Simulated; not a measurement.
# InP: response to strain

Base system: InP in the zinc blende structure (space group F-43m, No. 216; a = 5.960 Å). Axes: x, y, z lie along the cube axes.

Strains are applied to the cell and any free atomic positions relax; under biaxial strain the out-of-plane vector relaxes too.

Method: PBE, PAW, cutoff 420 eV, no SOC, earlier PAW set.

Candidates:
(a) uniaxial strain ε_yy = +3.36 %
(b) isotropic strain −1.21 %
(c) biaxial strain −0.72 %, plane normal [001], relaxed out of plane
(d) uniaxial strain ε_zz = −1.40 %

Notes on the quantities. energy relative to the base: free energy F.

Question: Order them by energy relative to the base, highest first.

Answer: (a) uniaxial strain ε_yy = +3.36 % (+7.9 meV/atom), (b) isotropic strain −1.21 % (+6.8 meV/atom), (d) uniaxial strain ε_zz = −1.40 % (+1.4 meV/atom), (c) biaxial strain −0.72 %, plane normal [001], relaxed out of plane (+0.7 meV/atom)

No phonon test of stability was made.
